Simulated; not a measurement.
Consider Ta vacancy in epsilon TaN, neutral cell. The step: a nearby Ta atom hops onto the vacant site; the atom moves 2.78 Å along (0.00, 0.00, -0.95) of the unit cell; the moving atom starts with neighbours 3 N at 2.13, 3 N at 2.22 Å and ends with 3 N at 2.13, 3 N at 2.22 Å. DFT values are from the program (plane-wave PAW, 420 eV unless said) in a cell of 72 host sites, spin-restricted, static, with no finite-size correction. Forms of the defect that were not tried may lie lower. For the PBE band: the saddle point's order was not checked, and it lies on a symmetry element of the cell, where a band can be held.

```
Level                                                                                   Forward barrier (eV)  Cost of the band or of the saddle's single point
--------------------------------------------------------------------------------------  --------------------  ------------------------------------------------
CHGNet universal potential (has no charge state), its own band                                          1.90                                                 -
PBE, a 2×2×3 k-point mesh shifted by half a step along c, band relaxed                                  4.13                       around 4 core-hours (rough)
PBE, a 4×4×4 k-point mesh shifted by half a step along c, same geometries                               4.13                      very roughly 28 core-minutes
r2SCAN at 500 eV, a 2×2×3 k-point mesh shifted by half a step along c, same geometries                     …            about 11 core-minutes (a rough figure)
```

**Question.** Fill in the missing entries.

**Answer.** 
- r2SCAN at 500 eV, a 2×2×3 k-point mesh shifted by half a step along c, same geometries, Forward barrier (eV): 4.12

The program is an electronic-structure code.
